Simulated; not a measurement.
Consider this model of amorphous Si₂₄O₄₈H₂. The frame is taken from the quench, at a set temperature of 300 K (mean kinetic temperature of the stretch 339 K), run with the CHGNet potential and a short-range wall. O atoms were pushed apart under 1.9 Å during the dynamics, to hinder bonds among them. The volume is set by the preparation, not predicted. It is a model cell: composition and starting density were chosen by hand, and all elements were melted together. Formal charges leave 2 electrons over. The stretch lasted under a few ps.

```
CELL_PARAMETERS angstrom
     10.60574     0.00000     0.00000
      0.00000    10.60574     0.00000
      0.00000     0.00000    10.60574
ATOMIC_POSITIONS crystal
  Si 0.65479 0.08876 0.91580
  Si 0.24769 0.33289 0.73149
  Si 0.14797 0.65912 0.11915
  Si 0.88028 0.20633 0.59784
  Si 0.37667 0.00580 0.46755
  Si 0.47319 0.87122 0.96764
  Si 0.67604 0.07736 0.44643
  Si 0.21275 0.42783 0.26060
  Si 0.79080 0.95641 0.68029
  Si 0.39046 0.80645 0.69380
  Si 0.18367 0.17726 0.95598
  Si 0.79306 0.15922 0.17890
  Si 0.19463 0.52752 0.51394
  Si 0.18371 0.62564 0.81738
  Si 0.69652 0.40576 0.07274
  Si 0.89196 0.80190 0.04576
  Si 0.37922 0.81475 0.22518
  Si 0.01127 0.06900 0.06065
  Si 0.77689 0.42314 0.77587
  Si 0.15791 0.23234 0.47238
  Si 0.51719 0.33206 0.79818
  Si 0.41869 0.34070 0.05948
  Si 0.89260 0.69030 0.77580
  Si 0.62899 0.70782 0.11530
  O  0.16045 0.03766 0.03481
  O  0.16005 0.30117 0.33100
  O  0.10995 0.51621 0.18053
  O  0.56570 0.32569 0.10959
  O  0.54658 0.00284 0.98826
  O  0.94044 0.10479 0.18949
  O  0.75587 0.79309 0.12109
  O  0.51874 0.73776 0.22950
  O  0.76300 0.39691 0.93343
  O  0.39784 0.31266 0.70784
  O  0.41873 0.86950 0.82965
  O  0.18304 0.21679 0.80631
  O  0.34732 0.92068 0.59116
  O  0.90071 0.06657 0.66403
  O  0.20442 0.64828 0.96671
  O  0.21675 0.33932 0.57219
  O  0.23788 0.73249 0.22209
  O  0.56266 0.73963 0.98186
  O  0.63172 0.40910 0.72837
  O  0.51367 0.73624 0.63997
  O  0.71517 0.07631 0.29317
  O  0.28836 0.70094 0.72928
  O  0.81871 0.56163 0.73529
  O  0.75522 0.20569 0.50404
  O  0.37016 0.86853 0.08369
  O  0.25978 0.11181 0.45989
  O  0.86027 0.71735 0.92107
  O  0.05180 0.66595 0.75838
  O  0.04315 0.53815 0.51255
  O  0.00878 0.21820 0.50780
  O  0.52271 0.06528 0.47971
  O  0.72121 0.00470 0.80965
  O  0.74191 0.12392 0.04037
  O  0.58463 0.19654 0.82913
  O  0.03716 0.21390 0.99209
  O  0.86010 0.31649 0.70385
  O  0.33261 0.39461 0.17572
  O  0.31816 0.22638 0.02232
  O  0.83530 0.80591 0.68926
  O  0.79597 0.31533 0.16674
  O  0.36885 0.92447 0.33842
  O  0.45678 0.40788 0.91892
  O  0.20460 0.47111 0.78149
  O  0.67347 0.55774 0.11622
  O  0.93053 0.94538 0.00449
  O  0.72816 0.96112 0.53656
  O  0.27505 0.50780 0.38089
  O  0.01650 0.73678 0.11453
  H  0.58280 0.78922 0.60189
  H  0.97986 0.48889 0.55329
```

Calculation: PBE, scalar-relativistic without spin-orbit coupling (plane waves to 420 eV, PAW). Sampling: the zone centre alone; Fermi-Dirac width 0.02 eV; no spin polarisation.

Problem. What static pressure (without the ions' kinetic part) does the frame have on this sampling and cutoff?

Solution. -3.10 GPa

Problem. Give the forces on the atoms.

Solution. 
```json
[
 {"atom": "Si1", "Fx": "-1.40", "Fy": "-0.37", "Fz": "1.39"},
 {"atom": "Si2", "Fx": "0.46", "Fy": "1.67", "Fz": "-1.77"},
 {"atom": "Si3", "Fx": "-0.07", "Fy": "-0.52", "Fz": "-0.22"},
 {"atom": "Si4", "Fx": "0.41", "Fy": "-1.02", "Fz": "-0.80"},
 {"atom": "Si5", "Fx": "-0.25", "Fy": "0.67", "Fz": "0.14"},
 {"atom": "Si6", "Fx": "0.37", "Fy": "-0.82", "Fz": "1.13"},
 {"atom": "Si7", "Fx": "0.16", "Fy": "0.87", "Fz": "0.23"},
 {"atom": "Si8", "Fx": "-0.08", "Fy": "1.04", "Fz": "1.57"},
 {"atom": "Si9", "Fx": "1.26", "Fy": "0.02", "Fz": "-0.62"},
 {"atom": "Si10", "Fx": "-0.47", "Fy": "0.69", "Fz": "-0.70"},
 {"atom": "Si11", "Fx": "0.78", "Fy": "-0.18", "Fz": "1.67"},
 {"atom": "Si12", "Fx": "0.00", "Fy": "0.43", "Fz": "1.05"},
 {"atom": "Si13", "Fx": "2.57", "Fy": "1.78", "Fz": "1.33"},
 {"atom": "Si14", "Fx": "1.91", "Fy": "-0.96", "Fz": "-1.60"},
 {"atom": "Si15", "Fx": "1.04", "Fy": "0.03", "Fz": "2.00"},
 {"atom": "Si16", "Fx": "0.44", "Fy": "-0.75", "Fz": "0.16"},
 {"atom": "Si17", "Fx": "-1.03", "Fy": "-0.52", "Fz": "0.55"},
 {"atom": "Si18", "Fx": "-0.19", "Fy": "0.16", "Fz": "-1.08"},
 {"atom": "Si19", "Fx": "-1.69", "Fy": "-0.83", "Fz": "1.21"},
 {"atom": "Si20", "Fx": "0.98", "Fy": "-0.23", "Fz": "-1.57"},
 {"atom": "Si21", "Fx": "1.10", "Fy": "0.36", "Fz": "-0.22"},
 {"atom": "Si22", "Fx": "-0.51", "Fy": "0.09", "Fz": "-0.46"},
 {"atom": "Si23", "Fx": "1.58", "Fy": "0.05", "Fz": "-0.50"},
 {"atom": "Si24", "Fx": "-0.64", "Fy": "-1.31", "Fz": "0.83"},
 {"atom": "O25", "Fx": "0.99", "Fy": "-0.20", "Fz": "-0.73"},
 {"atom": "O26", "Fx": "-0.57", "Fy": "-0.62", "Fz": "0.22"},
 {"atom": "O27", "Fx": "1.16", "Fy": "0.31", "Fz": "-0.46"},
 {"atom": "O28", "Fx": "-0.71", "Fy": "-0.06", "Fz": "-0.30"},
 {"atom": "O29", "Fx": "0.68", "Fy": "0.55", "Fz": "-0.40"},
 {"atom": "O30", "Fx": "-0.83", "Fy": "0.19", "Fz": "0.92"},
 {"atom": "O31", "Fx": "1.19", "Fy": "0.59", "Fz": "0.83"},
 {"atom": "O32", "Fx": "0.22", "Fy": "0.11", "Fz": "-0.39"},
 {"atom": "O33", "Fx": "0.15", "Fy": "0.45", "Fz": "-0.79"},
 {"atom": "O34", "Fx": "-0.01", "Fy": "-0.41", "Fz": "0.04"},
 {"atom": "O35", "Fx": "-0.47", "Fy": "0.94", "Fz": "-0.55"},
 {"atom": "O36", "Fx": "0.54", "Fy": "-0.47", "Fz": "-0.28"},
 {"atom": "O37", "Fx": "0.17", "Fy": "-0.90", "Fz": "1.05"},
 {"atom": "O38", "Fx": "-0.08", "Fy": "0.09", "Fz": "0.24"},
 {"atom": "O39", "Fx": "-0.51", "Fy": "-0.03", "Fz": "1.98"},
 {"atom": "O40", "Fx": "-1.07", "Fy": "-0.96", "Fz": "0.81"},
 {"atom": "O41", "Fx": "1.78", "Fy": "0.17", "Fz": "-0.12"},
 {"atom": "O42", "Fx": "-0.91", "Fy": "1.22", "Fz": "-0.44"},
 {"atom": "O43", "Fx": "-0.94", "Fy": "0.07", "Fz": "-0.06"},
 {"atom": "O44", "Fx": "1.89", "Fy": "0.53", "Fz": "-0.99"},
 {"atom": "O45", "Fx": "-0.09", "Fy": "0.96", "Fz": "0.28"},
 {"atom": "O46", "Fx": "-0.90", "Fy": "-0.39", "Fz": "0.75"},
 {"atom": "O47", "Fx": "0.90", "Fy": "0.67", "Fz": "-0.04"},
 {"atom": "O48", "Fx": "-0.55", "Fy": "-0.93", "Fz": "0.01"},
 {"atom": "O49", "Fx": "0.54", "Fy": "0.67", "Fz": "-1.18"},
 {"atom": "O50", "Fx": "-0.34", "Fy": "0.45", "Fz": "0.43"},
 {"atom": "O51", "Fx": "0.23", "Fy": "0.14", "Fz": "0.15"},
 {"atom": "O52", "Fx": "-3.47", "Fy": "0.88", "Fz": "0.28"},
 {"atom": "O53", "Fx": "-1.26", "Fy": "0.03", "Fz": "-1.27"},
 {"atom": "O54", "Fx": "-0.30", "Fy": "-0.05", "Fz": "0.65"},
 {"atom": "O55", "Fx": "-0.05", "Fy": "0.56", "Fz": "-0.87"},
 {"atom": "O56", "Fx": "0.48", "Fy": "-1.32", "Fz": "-1.01"},
 {"atom": "O57", "Fx": "-0.61", "Fy": "-0.46", "Fz": "-2.08"},
 {"atom": "O58", "Fx": "0.08", "Fy": "-0.19", "Fz": "1.20"},
 {"atom": "O59", "Fx": "-0.95", "Fy": "-0.20", "Fz": "0.13"},
 {"atom": "O60", "Fx": "0.81", "Fy": "-0.07", "Fz": "-0.11"},
 {"atom": "O61", "Fx": "1.71", "Fy": "0.43", "Fz": "-1.60"},
 {"atom": "O62", "Fx": "-0.37", "Fy": "-0.45", "Fz": "-1.12"},
 {"atom": "O63", "Fx": "0.28", "Fy": "0.87", "Fz": "0.32"},
 {"atom": "O64", "Fx": "-0.92", "Fy": "0.72", "Fz": "0.12"},
 {"atom": "O65", "Fx": "0.24", "Fy": "-1.51", "Fz": "-1.42"},
 {"atom": "O66", "Fx": "-0.46", "Fy": "-0.03", "Fz": "1.35"},
 {"atom": "O67", "Fx": "-0.18", "Fy": "-0.04", "Fz": "1.04"},
 {"atom": "O68", "Fx": "0.11", "Fy": "-1.27", "Fz": "-0.24"},
 {"atom": "O69", "Fx": "0.31", "Fy": "0.37", "Fz": "0.20"},
 {"atom": "O70", "Fx": "-0.39", "Fy": "-0.53", "Fz": "0.43"},
 {"atom": "O71", "Fx": "-1.09", "Fy": "-0.40", "Fz": "-1.16"},
 {"atom": "O72", "Fx": "-1.32", "Fy": "0.63", "Fz": "-0.26"},
 {"atom": "H73", "Fx": "-1.24", "Fy": "-0.98", "Fz": "0.52"},
 {"atom": "H74", "Fx": "-0.52", "Fy": "-0.46", "Fz": "0.23"}
]
```
(forces in eV/Å)
